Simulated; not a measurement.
# AlN: stress against strain

AlN (wurtzite, P6_3mc, 10.461 Å³/atom at rest, c along z) under a strain ε along c (axis z), the other axes held. PBEsol in a plane-wave DFT program (PAW, default set), 420 eV, 12×12×7 Γ-centred mesh, Fermi-Dirac smearing 0.05 eV; ions are relaxed within the symmetry of each cell. Stress is positive for a compressed cell.

Here s stands for strain and y for stress zz.

| strain (%) | stress zz (GPa) |
|---|---|
| -3.00 | ? |
| -1.20 | 4.26 |
| -0.60 | 2.14 |
| 0.00 | 0.01 |
| 0.60 | -2.10 |
| 1.20 | -4.21 |

### Question
Fit y against s with a straight line, and predict the withheld value at s = -3.00.

### Answer
Means: s 0, y 0.020. About the means, the sum of products is -12.708 and the sum of squares of s is 3.6000; the slope is their ratio. Least squares gives y = 0.020 - 3.5300·s. Residuals (row less fit): 0.004, 0.002, -0.010, -0.002, 0.006; standard error 0.007 (degrees of freedom: 3). The slope gives the elastic constant C33 = 353 ± 0.4 GPa. At the withheld row, y = 0.020 - 3.5300 × (-3.0) = 10.610 GPa. The calculation gives 10.39 GPa, 0.220 GPa below the prediction (1.5 % of the range of y, the withheld value included). The row lies outside the fitted rows, so this is an extrapolation. From the scatter of the fitted rows alone, a prediction at this place has a standard error of 0.014 GPa, so the miss is 15.7 times that.

One order more, fitted to all 11 runs of the series, follows each within 0.06, so the miss comes from the bending of a smooth curve and not from scatter; what that fit leaves is still above the scatter of the rows near zero, so a single quadratic term need not be the whole of it. Rows are the converged runs of the series near zero and its far end; series whose fitted rows scatter by over a few per cent of the range, as at a crossing or softening among them, aren't shown in this form. Most that stay on the fit to the last digits aren't either.
